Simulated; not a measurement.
**Sn: biaxial strain −2.08 %, plane normal [111], relaxed out of plane**

The reference is Sn in the diamond structure (space group Fd-3m, No. 227; a = 6.6562 Å; relaxed with 0.1 eV smearing). Axes: x, y, z lie along the cube axes.

Now apply this change: compressive biaxial strain of 2.08 % in the plane normal to [111], as in epitaxy on a mismatched substrate; the out-of-plane cell vector and the atoms relax.

Calculations: DFT with PBE, PAW potentials and a 420 eV plane-wave cutoff, no spin-orbit coupling. Settings: 15×15×15 k-points, 0.1 eV Fermi–Dirac smearing.

```tsv
quantity	base	changed	shift
volume per atom	36.86 Å³	35.76 Å³	-1.107 Å³
space group	Fd-3m (No. 227)	R-3m (No. 166)	–
shortest interatomic distance	5.447 bohr	5.381 bohr	-0.066 bohr
energy relative to the base (free energy F)	0 meV/atom	+8.1 meV/atom	+8.1 meV/atom
band gap	zero	zero	–
out-of-plane strain	–	+1.16 %	–
ratio −ε⊥/ε∥	–	0.56	–
mean in-plane stress (compression positive)	–	+1.8 GPa	–
```

Stability against distortions was not tested.
